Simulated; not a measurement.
Migration of interstitial Li, charge +1, in different hosts. Computed with PBE, PAW (plane waves to 420 eV).

Barriers are those of the lowest checked hop between equivalent sites, from the lowest site run (climbing-image NEB, static, fixed cells, no finite-size terms; on the finer meshes named, energies are single points at the band's geometries). One hop need not carry long-range diffusion, and untried routes could be lower. Saddle orders were checked for a part of the study's bands only and are not shown. Charge states are imposed.

```tsv
Host	Route	Hop (Å)	Neighbours at the saddle	Barrier (eV)	Cell
wurtzite GaN	Li moves farthest	2.62	3 Ga at 2.08; 2 N at 1.90, N at 1.91 Å	1.16	72 sites, 2×2×2 shifted along c
monoclinic ZrO2	Li moves farthest	3.39	O at 1.71, O at 1.74, O at 1.76, O at 2.06 Å	[?]	96 sites, 2×2×2 shifted
wurtzite AlN	Li moves farthest	2.50	3 Al at 2.02; 3 N at 1.83 Å	1.42	72 sites, 2×2×2 shifted along c
```

Q: Complete the blanks.

A: 
- monoclinic ZrO2, Barrier (eV): 1.07
